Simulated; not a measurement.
Start of a relaxation of Ba(Ti,Pb)O3 alloy cell Ba2PbTiO6 (perovskite start), prepared with a machine-learned potential:

```yaml
crystal:
  lattice:
    - [4.26169, 4.25784, -0.00090]
    - [-4.29879, 4.29480, -0.00144]
    - [0.00049, -0.00246, 8.29448]
  atoms:
    - { symbol: Ba, position: [0.00648, 0.98268, 0.98505] }
    - { symbol: Ba, position: [0.00657, 0.98203, 0.51142] }
    - { symbol: Ba, position: [0.49794, 0.48225, 0.98474] }
    - { symbol: Ba, position: [0.49816, 0.48143, 0.51127] }
    - { symbol: Pb, position: [0.50366, 0.99497, 0.24801] }
    - { symbol: Ti, position: [0.50890, 0.95606, 0.74809] }
    - { symbol: Pb, position: [0.00068, 0.49513, 0.24825] }
    - { symbol: Ti, position: [0.99531, 0.45637, 0.74828] }
    - { symbol: O, position: [0.50316, 0.01771, 0.98016] }
    - { symbol: O, position: [0.50561, 0.01906, 0.51640] }
    - { symbol: O, position: [0.00119, 0.51885, 0.98029] }
    - { symbol: O, position: [0.99840, 0.51810, 0.51622] }
    - { symbol: O, position: [0.30967, 0.69082, 0.24901] }
    - { symbol: O, position: [0.27037, 0.77075, 0.74736] }
    - { symbol: O, position: [0.69651, 0.30267, 0.24715] }
    - { symbol: O, position: [0.77083, 0.25464, 0.74901] }
    - { symbol: O, position: [0.19521, 0.19100, 0.24877] }
    - { symbol: O, position: [0.23383, 0.27113, 0.74787] }
    - { symbol: O, position: [0.80812, 0.80288, 0.24773] }
    - { symbol: O, position: [0.73331, 0.75441, 0.74852] }
```

Level of theory: PBE (plane waves to 420 eV, PAW). No spin–orbit coupling; the runs are not spin-polarised. Its k-point mesh 5×5×4, Fermi–Dirac width 0.05 eV.

Held fixed: nothing of the cell; free forces relaxed under 0.03 eV/Å.

### Question
What does it relax into, and how much energy is released?

### Answer
The energy falls by 0.038 eV, and the end has space group Pc.

```yaml
crystal:
  lattice:
    - [4.21849, 4.21810, 0.00004]
    - [-4.26952, 4.26905, -0.00031]
    - [0.00030, -0.00041, 8.33911]
  atoms:
    - { symbol: Ba, position: [0.00462, 0.98336, 0.98188] }
    - { symbol: Ba, position: [0.00451, 0.98323, 0.51446] }
    - { symbol: Ba, position: [0.49978, 0.48337, 0.98189] }
    - { symbol: Ba, position: [0.49991, 0.48322, 0.51446] }
    - { symbol: Pb, position: [0.50307, 0.99607, 0.24818] }
    - { symbol: Ti, position: [0.50374, 0.95840, 0.74817] }
    - { symbol: Pb, position: [0.00134, 0.49607, 0.24818] }
    - { symbol: Ti, position: [0.00068, 0.45840, 0.74818] }
    - { symbol: O, position: [0.50276, 0.01453, 0.97908] }
    - { symbol: O, position: [0.50366, 0.01463, 0.51729] }
    - { symbol: O, position: [0.00164, 0.51465, 0.97908] }
    - { symbol: O, position: [0.00073, 0.51452, 0.51729] }
    - { symbol: O, position: [0.30779, 0.69207, 0.24846] }
    - { symbol: O, position: [0.26205, 0.77052, 0.74796] }
    - { symbol: O, position: [0.69709, 0.30279, 0.24792] }
    - { symbol: O, position: [0.77172, 0.25588, 0.74840] }
    - { symbol: O, position: [0.19662, 0.19208, 0.24839] }
    - { symbol: O, position: [0.24231, 0.27052, 0.74802] }
    - { symbol: O, position: [0.80729, 0.80277, 0.24799] }
    - { symbol: O, position: [0.73263, 0.75589, 0.74834] }
```
